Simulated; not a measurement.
A 52-atom cell of Mo vacancy + Mo vacancy in bcc Mo, charge 0, off equilibrium (a step of a relaxation). Calculation: PBE, PAW (plane waves to 420 eV). 4×4×4 shifted k-points, no spin polarisation. The relaxation began from host sites. No random moves were made, so the site's symmetry is held.

```
52
Lattice="9.482 0.000 0.000 0.000 9.482 0.000 0.000 0.000 9.482" Properties=species:S:1:pos:R:3 pbc="T T T"
Mo     0.042     0.042     3.098
Mo     1.577     1.577     4.687
Mo     0.003     0.003     6.375
Mo     1.538     1.538     7.965
Mo     0.042     3.098     0.042
Mo     1.577     4.687     1.577
Mo     0.037     3.093     3.093
Mo     1.547     4.720     4.720
Mo     0.020     3.120     6.341
Mo     1.560     4.722     7.943
Mo     0.003     6.375     0.003
Mo     1.538     7.965     1.538
Mo     0.020     6.341     3.120
Mo     1.560     7.943     4.722
Mo     0.034     6.343     6.343
Mo     1.544     7.970     7.970
Mo     3.098     0.042     0.042
Mo     4.687     1.577     1.577
Mo     3.093     0.037     3.093
Mo     4.720     1.547     4.720
Mo     3.120     0.020     6.341
Mo     4.722     1.560     7.943
Mo     3.093     3.093     0.037
Mo     4.720     4.720     1.547
Mo     3.147     3.147     3.147
Mo     4.725     4.725     4.725
Mo     3.128     3.128     6.362
Mo     4.726     4.726     7.950
Mo     3.120     6.341     0.020
Mo     4.722     7.943     1.560
Mo     3.128     6.362     3.128
Mo     4.726     7.950     4.726
Mo     3.113     6.336     6.336
Mo     4.701     7.934     7.934
Mo     6.375     0.003     0.003
Mo     7.965     1.538     1.538
Mo     6.341     0.020     3.120
Mo     7.943     1.560     4.722
Mo     6.343     0.034     6.343
Mo     7.970     1.544     7.970
Mo     6.341     3.120     0.020
Mo     7.943     4.722     1.560
Mo     6.362     3.128     3.128
Mo     7.950     4.726     4.726
Mo     6.336     3.113     6.336
Mo     7.934     4.701     7.934
Mo     6.343     6.343     0.034
Mo     7.970     7.970     1.544
Mo     6.336     6.336     3.113
Mo     7.934     7.934     4.701
Mo     6.338     6.338     6.338
Mo     7.916     7.916     7.916
```

**Question.** Which atoms (counted from 1) feel the largest forces, and how much energy is released from this frame to the end of the relaxation?

**Answer.** 
```csv
atom,Fx,Fy,Fz,size (eV/Å)
Mo23,0.52,0.52,-0.13,0.74
Mo48,-0.52,-0.52,0.13,0.74
Mo19,0.52,-0.13,0.52,0.74
Mo7,-0.13,0.52,0.52,0.74
Mo40,-0.52,0.13,-0.52,0.74
Mo16,0.13,-0.52,-0.52,0.74
```
From this frame, relaxation lowers the energy by 0.66 eV. The frame is an overshot step that lies above the unrelaxed start: from the host sites, relaxation gains only 0.09 eV.
